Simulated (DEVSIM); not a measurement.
Structure: TiN/SiO2/p-Si capacitor, at 300 K.

| layer (left to right) | material | thickness (nm) | Na (cm⁻³) |
|---|---|---|---|
| 1 | SiO2 | 2.50 | - |
| 2 | Si | 2000 | 8e16 |

Metal gate on the left, work function 4.7 eV. Fixed charge at the semiconductor interface 1.1e12 cm⁻² (in units of +e); interface traps 9.1e11 cm⁻² eV⁻¹, uniform in energy, neutral level at 0.5 of the gap above the valence band.

Constants are typed, rounded textbook-type inputs, not results; the design itself was drawn at random and stands for no fabricated device. Values at 300 K.

```
parameter      SiO2       Si
-------------  ----  -------
gap (eV)          9    1.124
affinity (eV)   0.9     4.05
permittivity    3.9     11.7
Nc (cm⁻³)         -  2.86e19
Nv (cm⁻³)         -   3.1e19
```

DEVSIM, 1D Poisson equation in equilibrium, Boltzmann statistics, complete ionisation; no quantum confinement or tunnelling. Metal contacts follow the ideal Schottky-Mott rule: no Fermi-level pinning, no interface dipoles.

Q: Tabulate band edges, carrier densities and field at 0.2 V on the gate.

A: Energies count from the Fermi level of the right contact; mesh points crowd at the junctions.

```tsv
x (μm)	Ec (eV)	Ev (eV)	n (cm⁻³)	p (cm⁻³)	field (V/cm)
0.000	3.600	-5.400	< 1e2	< 1e2	-110000
0.0008106	3.591	-5.409	< 1e2	< 1e2	-110000
0.001623	3.582	-5.418	< 1e2	< 1e2	-110000
0.002435	3.573	-5.427	< 1e2	< 1e2	-110000
0.004046	0.440	-0.684	1.2e12	1.0e8	110000
0.006669	0.469	-0.655	3.8e11	3.0e8	110000
0.01183	0.523	-0.601	4.7e10	2.5e9	100000
0.02752	0.668	-0.456	1.7e8	6.8e11	83000
0.05287	0.838	-0.286	240000	4.8e14	51000
0.1028	0.961	-0.163	2100	5.6e16	5900
0.2010	0.970	-0.154	1500	8.0e16	≈ 0
0.4995	0.970	-0.154	1500	8.0e16	≈ 0
0.9819	0.970	-0.154	1500	8.0e16	≈ 0
1.478	0.970	-0.154	1500	8.0e16	≈ 0
1.793	0.970	-0.154	1500	8.0e16	≈ 0
1.897	0.970	-0.154	1500	8.0e16	≈ 0
1.949	0.970	-0.154	1500	8.0e16	≈ 0
1.976	0.970	-0.154	1500	8.0e16	≈ 0
1.993	0.970	-0.154	1500	8.0e16	≈ 0
1.998	0.970	-0.154	1500	8.0e16	≈ 0
2.001	0.970	-0.154	1500	8.0e16	≈ 0
2.002	0.970	-0.154	1500	8.0e16	≈ 0
```
